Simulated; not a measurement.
Consider a 12-atom supercell of Nb in the bcc (W type) structure (space group Im-3m, No. 229; a = 3.303 Å) at its relaxed geometry.

All numbers come from r2SCAN (PAW, without spin-orbit coupling).

One neutral defect a cell, atoms relaxed at fixed cell.

One change was made to it. Results:

The pressure shrinks by 5.77 GPa to -5.4 GPa; the largest displacement of a host atom from its site in the perfect cell comes out as 0.17 Å.

Problem. Which change produced these results?
A) Nb vacancy
B) Zr on a Nb site, symmetric start
C) H interstitial (started 1.74 Å from the nearest host atom)
D) Nb interstitial (started 1.74 Å from the nearest host atom), symmetric start

Solution. A, Nb vacancy. For comparison, the pressure in the other runs: H interstitial (started 1.74 Å from the nearest host atom) gives 3.0 GPa; Zr on a Nb site, symmetric start gives 3.4 GPa; Nb interstitial (started 1.74 Å from the nearest host atom), symmetric start gives 22.5 GPa.

In so small a cell the defect repeats every few ångströms: this is an ordered compound, not a dilute defect. "Symmetric start" means that the host atoms began exactly on their perfect sites, so such a run may sit on a saddle; the others started slightly shaken. The final runs are not spin-polarised. All four defect cells have an odd electron count.
